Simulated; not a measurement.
CsPbCl3 under load (space group Pm-3m), PBEsol with spin-orbit coupling, rigid bands. Condition of this run: hydrostatic pressure 10 GPa (the target of the relaxation). Band gap 0.65 eV, N_c = 3.13e19 cm⁻³ and N_v = 9.95e18 cm⁻³ at 300 K, conductivity masses of 0.408 mₑ (electrons) and 0.407 mₑ (holes). Take k_BT = 0.02585 eV.

Problem. A film of it is 5 nm thick. Estimate the confinement energies in an infinite well.

Solution. ħ²π²/(2m t²) = 0.376 eV·nm²/(m/mₑ × t²) gives 36.9 meV for electrons and 37.0 meV for holes, so the gap would widen to about 0.72 eV. Finite barriers and nonparabolic bands lower this, and with several valleys or bands the heaviest mass along the normal sets the lowest level, not this average.

Problem. What built-in voltage has an abrupt junction with N_A = 1e16 and N_D = 1e17 cm⁻³, all dopants ionised?

Solution. V_bi = E_g/e − (k_BT/e) ln(N_c N_v/(N_A N_D)) = 0.65 − 0.02585 × 12.65 = 0.32 V, for the computed gap.

Problem. Find the intrinsic carrier density and the intrinsic Fermi level.

Solution. n_i = √(N_c N_v) exp(−E_g/2k_BT) = 1.76e19 × exp(−12.57) = 6.1e13 cm⁻³. The level lies (k_BT/2) ln(N_v/N_c) = -15 meV from mid-gap (positive towards the conduction band). Each 0.1 eV added to the gap lowers n_i by a factor of 6.9.

Rigid bands with the computed gap; masses take one relaxation time for all states.

CsPbCl3 under load (space group Pm-3m): a high-temperature phase held by its symmetry.
